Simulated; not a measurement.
```
CELL_PARAMETERS angstrom
      1.88425    -1.88425    -4.79327
     -7.52974     0.00018     0.00280
     -0.00018     7.52974     0.00280
ATOMIC_POSITIONS crystal
  Ti 0.00232 0.50165 0.99938
  Ti 0.01367 0.00085 0.00319
  Ge 0.98083 0.49688 0.49718
  Ge 0.00011 0.99776 0.50116
  Ge 0.50011 0.37616 0.12276
  Ti 0.51367 0.87819 0.12585
  Ge 0.48083 0.37218 0.62188
  Ti 0.50232 0.87438 0.62665
  O  0.10526 0.27745 0.02510
  O  0.10132 0.77411 0.02696
  O  0.07990 0.27061 0.52170
  O  0.08252 0.76923 0.51977
  O  0.58252 0.39477 0.89423
  O  0.60132 0.90196 0.89911
  O  0.57990 0.39670 0.39561
  O  0.60526 0.90010 0.40245
  O  0.39754 0.09996 0.60019
  O  0.38664 0.59675 0.59991
  O  0.42809 0.10895 0.10560
  O  0.42180 0.60421 0.10141
  O  0.89754 0.47519 0.22496
  O  0.92809 0.98060 0.23395
  O  0.88664 0.47491 0.72175
  O  0.92180 0.97641 0.72921
```

Values marked by level come from PBE (plane waves to 420 eV, PAW); PBE with spin-orbit coupling (plane waves to 420 eV, PAW); HSE06 (plane waves to 420 eV, PAW). Geometries and values that name no level are of the first. Values not marked SOC have no spin–orbit coupling; the runs are not spin-polarised; PBE gaps are too small against experiment. Its k-point mesh 5×3×3, Fermi–Dirac width 0.01 eV. HSE06 ran on meshes of its own (3×2×2); its edges and gaps are taken over the mesh and over extra points off it, mostly where PBE has its edges.

Problem. Give the composition and order of this alloy cell, and its volume, bond lengths and gap.

Solution. A 24-atom cell of (Ti,Ge)O2 started in the anatase structure, site fractions Ti 0.500, Ge 0.500, short-range order 0.00 in the first shell of the mixed sites (0 is random, a negative value favours unlike neighbours), space group Cc at the end.
volume per atom: 11.32 Å³
O–Ti bonds: 1.961 Å on average, from 1.919 to 2.012 (24)
Ge–O bonds: 1.922 Å on average, from 1.892 to 1.949 (24)
coordination: six O per cation on average, as in anatase
PBE gap over the mesh and listed points off it: 2.84 eV
HSE06 gap (3×2×2 mesh): 4.48 eV
PBE+SOC gap with both edges on the 5×3×3 mesh: 2.89 eV, the same as PBE without SOC on that mesh (the lower PBE gap above comes from points off the mesh, not from the missing SOC)
